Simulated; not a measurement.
Consider the energy of the reaction between neutral defects in SiC (4H, P6₃mc). Reaction: cell B + C (graphite) → cell A. A negative value means that the right-hand side lies lower.

Cell A: a supercell of 72 sites of SiC (4H, P6₃mc) with O off the lattice sites (3 Si at 1.74–1.80 Å); spin state with PBE: run without spin, k-point mesh 3×3×2.
```xyz
73
Lattice="9.2167 0.0000 0.0000 -4.6084 7.9819 0.0000 0.0000 0.0000 10.0576" Properties=species:S:1:pos:R:3 pbc="T T T"
Si     1.5369     0.8837     9.4297
Si    -0.0259     1.7585     4.3819
Si     0.0018    -0.0011     6.9123
Si     0.0011    -0.0007     1.8791
C      1.5395     0.8739     7.5450
C     -0.0042     1.7718     2.5000
C      0.0118    -0.0069     5.0286
C     -0.0021     0.0011    -0.0034
Si    -0.0063     3.5536     9.4280
Si    -1.5370     4.4355     4.3915
Si    -1.5307     2.6619     6.9084
Si    -1.5391     2.6605     1.8829
C     -0.0056     3.5532     7.5453
C     -1.5442     4.4368     2.4987
C     -1.5191     2.6617     5.0220
C     -1.5358     2.6594     0.0003
Si    -1.5444     6.2128     9.3985
Si    -3.0582     7.0868     4.3957
Si    -3.0704     5.3173     6.8988
Si    -3.0607     5.3322     1.8725
C     -1.5393     6.2099     7.5178
C     -3.0742     7.0961     2.5023
C     -3.0705     5.3137     5.0163
C     -3.0695     5.3265    -0.0100
Si     4.6086     0.8791     9.4288
Si     3.1005     1.8360     4.4104
Si     3.0766     0.0003     6.8988
Si     3.0685    -0.0156     1.8725
C      4.6116     0.8699     7.5497
C      3.0686     1.7446     2.4662
C      3.0796     0.0021     5.0163
C      3.0690    -0.0051    -0.0100
Si     3.0750     3.5458     9.4296
Si     1.5498     4.4264     4.3530
Si     1.5261     2.6559     6.9523
Si     1.5301     2.6721     1.8747
C      3.0831     3.5412     7.5358
C      1.4603     4.4781     2.4375
C      1.4467     2.5661     5.1126
C      1.5302     2.6613    -0.0109
Si     1.5276     6.2104     9.4280
Si    -0.0015     7.0951     4.3915
Si    -0.0017     5.3222     6.9082
Si    -0.0399     5.3442     1.8455
C      1.5283     6.2101     7.5453
C     -0.0062     7.1007     2.4987
C      0.0100     5.3154     5.0261
C     -0.0206     5.3331    -0.0286
Si     7.6798     0.8872     9.4238
Si     6.1775     1.7546     4.4076
Si     6.1461    -0.0055     6.9084
Si     6.1431     0.0025     1.8829
C      7.6822     0.8858     7.5306
C      6.1476     1.7718     2.5116
C      6.1520    -0.0154     5.0220
C      6.1457     0.0002     0.0003
Si     6.1513     3.5511     9.4288
Si     4.5685     4.3787     4.4104
Si     4.6423     2.6410     6.9404
Si     4.6123     2.6583     1.8757
C      6.1608     3.5531     7.5497
C      4.6317     4.4520     2.4662
C      4.7338     2.5881     5.1135
C      4.6143     2.6571    -0.0100
Si     4.6114     6.2090     9.4297
Si     3.0724     7.1249     4.3819
Si     3.0712     5.3322     6.9523
Si     3.0592     5.3206     1.8747
C      4.6212     6.2116     7.5450
C      3.0718     7.0995     2.5000
C      3.1093     5.4459     5.1126
C      3.0687     5.3260    -0.0109
O      3.0152     3.5804     3.9621
```

Cell B: a supercell of 72 sites of SiC (4H, P6₃mc) with O on a C site (4 Si at 1.97–2.01 Å); spin state with PBE: run without spin, k-point mesh 3×3×2.
```yaml
crystal:
  lattice:
    - [9.21674, 0.00000, 0.00000]
    - [-4.60837, 7.98193, 0.00000]
    - [0.00000, 0.00000, 10.05763]
  atoms:
    - { symbol: Si, position: [0.22163, 0.11004, 0.93852] }
    - { symbol: Si, position: [0.11067, 0.22200, 0.43812] }
    - { symbol: Si, position: [0.99954, 0.00046, 0.68714] }
    - { symbol: Si, position: [0.00007, 0.99993, 0.18811] }
    - { symbol: C, position: [0.22331, 0.11091, 0.75044] }
    - { symbol: C, position: [0.11123, 0.22228, 0.24982] }
    - { symbol: C, position: [0.00014, 0.99986, 0.50029] }
    - { symbol: C, position: [0.99995, 0.00005, 0.00044] }
    - { symbol: Si, position: [0.22163, 0.44492, 0.93852] }
    - { symbol: Si, position: [0.11115, 0.55564, 0.43751] }
    - { symbol: Si, position: [0.99954, 0.33242, 0.68714] }
    - { symbol: Si, position: [0.00007, 0.33347, 0.18811] }
    - { symbol: C, position: [0.22331, 0.44573, 0.75044] }
    - { symbol: C, position: [0.11110, 0.55554, 0.24976] }
    - { symbol: C, position: [0.00014, 0.33361, 0.50029] }
    - { symbol: C, position: [0.99995, 0.33323, 0.00044] }
    - { symbol: Si, position: [0.22222, 0.77778, 0.93798] }
    - { symbol: Si, position: [0.11115, 0.88885, 0.43751] }
    - { symbol: Si, position: [0.00108, 0.66721, 0.68692] }
    - { symbol: Si, position: [0.00036, 0.66684, 0.18803] }
    - { symbol: C, position: [0.22222, 0.77778, 0.74988] }
    - { symbol: C, position: [0.11110, 0.88890, 0.24976] }
    - { symbol: C, position: [0.99990, 0.66662, 0.50017] }
    - { symbol: C, position: [0.00008, 0.66671, 0.00041] }
    - { symbol: Si, position: [0.55508, 0.11004, 0.93852] }
    - { symbol: Si, position: [0.44429, 0.22191, 0.43725] }
    - { symbol: Si, position: [0.33279, 0.99892, 0.68692] }
    - { symbol: Si, position: [0.33316, 0.99964, 0.18803] }
    - { symbol: C, position: [0.55427, 0.11091, 0.75044] }
    - { symbol: C, position: [0.44441, 0.22215, 0.24969] }
    - { symbol: C, position: [0.33338, 0.00010, 0.50017] }
    - { symbol: C, position: [0.33329, 0.99992, 0.00041] }
    - { symbol: Si, position: [0.55556, 0.44444, 0.94858] }
    - { symbol: Si, position: [0.44429, 0.55571, 0.43725] }
    - { symbol: Si, position: [0.31890, 0.32612, 0.68408] }
    - { symbol: Si, position: [0.33363, 0.33348, 0.18830] }
    - { symbol: O, position: [0.55556, 0.44444, 0.75224] }
    - { symbol: C, position: [0.44441, 0.55559, 0.24969] }
    - { symbol: C, position: [0.33461, 0.33397, 0.50050] }
    - { symbol: C, position: [0.33291, 0.33312, 0.99908] }
    - { symbol: Si, position: [0.55508, 0.77837, 0.93852] }
    - { symbol: Si, position: [0.44436, 0.88885, 0.43751] }
    - { symbol: Si, position: [0.33279, 0.66721, 0.68692] }
    - { symbol: Si, position: [0.33316, 0.66684, 0.18803] }
    - { symbol: C, position: [0.55427, 0.77669, 0.75044] }
    - { symbol: C, position: [0.44446, 0.88890, 0.24976] }
    - { symbol: C, position: [0.33338, 0.66662, 0.50017] }
    - { symbol: C, position: [0.33329, 0.66671, 0.00041] }
    - { symbol: Si, position: [0.88889, 0.11111, 0.93826] }
    - { symbol: Si, position: [0.77800, 0.22200, 0.43812] }
    - { symbol: Si, position: [0.66758, 0.00046, 0.68714] }
    - { symbol: Si, position: [0.66653, 0.99993, 0.18811] }
    - { symbol: C, position: [0.88889, 0.11111, 0.75027] }
    - { symbol: C, position: [0.77772, 0.22228, 0.24982] }
    - { symbol: C, position: [0.66639, 0.99986, 0.50029] }
    - { symbol: C, position: [0.66677, 0.00005, 0.00044] }
    - { symbol: Si, position: [0.88996, 0.44492, 0.93852] }
    - { symbol: Si, position: [0.77809, 0.55571, 0.43725] }
    - { symbol: Si, position: [0.67388, 0.32612, 0.68408] }
    - { symbol: Si, position: [0.66652, 0.33348, 0.18830] }
    - { symbol: C, position: [0.88909, 0.44573, 0.75044] }
    - { symbol: C, position: [0.77785, 0.55559, 0.24969] }
    - { symbol: C, position: [0.66603, 0.33397, 0.50050] }
    - { symbol: C, position: [0.66688, 0.33312, 0.99908] }
    - { symbol: Si, position: [0.88996, 0.77837, 0.93852] }
    - { symbol: Si, position: [0.77800, 0.88933, 0.43812] }
    - { symbol: Si, position: [0.67388, 0.68110, 0.68408] }
    - { symbol: Si, position: [0.66652, 0.66637, 0.18830] }
    - { symbol: C, position: [0.88909, 0.77669, 0.75044] }
    - { symbol: C, position: [0.77772, 0.88877, 0.24982] }
    - { symbol: C, position: [0.66603, 0.66539, 0.50050] }
    - { symbol: C, position: [0.66688, 0.66709, 0.99908] }
```

Reference: C (graphite, P6₃/mmc), 4 atoms in the cell, k-point mesh 18×18×6 on the run's own vectors. Conventional cell: a = 2.4650 Å, b = 2.4650 Å, c = 6.7411 Å, α = 90.00°, β = 90.00°, γ = 120.00°.

All numbers come from an electronic-structure code, plane waves with PAW, its PAW set soft_1, cutoff 420 eV, 500 eV for r2SCAN. The structures are at rest with PBE+D3(BJ), within the held lattices; other levels are single points on them. HSE06 runs on coarser k-point meshes, mended by the PBE difference between the two meshes. Some cells are metallic or hold partly filled levels, where a hybrid on a coarse mesh is less sure. Neutral cells; Fermi-Dirac smearing of at most 0.05 eV in the solids, energies taken to zero width. The lattices are those relaxed with PBE+D3(BJ), so at other levels the solids can be strained, which adds to the spread. Larger cells are relaxed from a start prepared with the learned potential CHGNet, on a coarser mesh till forces fall under 0.03 eV/Å, which some starts already meet. A dispersion term (D3(BJ), or D4 for r2SCAN) was computed beside these levels and is taken off wherever the name lacks it. Space groups of crystals are read within 0.01 Å. Static lattices, no vibrational contributions. Cells are local rest points, mostly with their start's symmetry. Values are for these cell sizes. Cell A has symmetry Cm within 0.02 Å and got no random move, so less symmetric positions, which may lie lower, weren't tried. Cell B has symmetry P3m1 within 0.02 Å and got no random move, so less symmetric positions, which may lie lower, weren't tried.

**Question.** What is the computed value (r2SCAN+D4)?

**Answer.** 3.67 eV, for cell B + C (graphite) → cell A.

**Question.** How does the value move with the functional?

**Answer.** 
```
Level   value (eV)  less r2SCAN+D4
------  ----------  --------------
PBE           4.07            0.40
r2SCAN        3.75            0.08
HSE06         4.30            0.63
```

The levels shown span 0.63 eV, from r2SCAN+D4 (3.67) to HSE06 (4.30).
